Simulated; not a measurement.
**A computed series for HgTe: point defects**

Base system: an 8-atom supercell of HgTe in the zinc blende structure (space group F-43m, No. 216; a = 6.510 Å) at its relaxed geometry.

One neutral defect a cell, atoms relaxed at fixed cell.

All numbers come from PBEsol/PAW, no SOC, earlier PAW set.

| variant | largest displacement of a host atom from its site in the perfect cell | pressure |
|---|---|---|
| perfect supercell | – | 0.0 GPa |
| I on a Te site | 0.18 Å | 2.7 GPa |
| H interstitial (started 2.82 Å from the nearest host atom), symmetric start | 0.06 Å | 0.0 GPa |
| Hg vacancy | 0.08 Å | -2.7 GPa |
| Te vacancy | ___ | ___ |
| Hg interstitial (started 2.66 Å from the nearest host atom) | ___ | 0.3 GPa |

### Question
Complete the table.

### Answer

- Te vacancy, largest displacement of a host atom from its site in the perfect cell: 1.79 Å
- Te vacancy, pressure: -1.5 GPa
- Hg interstitial (started 2.66 Å from the nearest host atom), largest displacement of a host atom from its site in the perfect cell: 1.45 Å

The cell is small, so the values are those of an ordered compound at a high defect concentration; dilute-limit values will differ. A case with no gap was solved on a k-mesh chosen for an insulator, which is coarse for it. Defects with a symmetric start kept the site's symmetry and may sit on a saddle; the others started slightly shaken. The final runs are not spin-polarised.
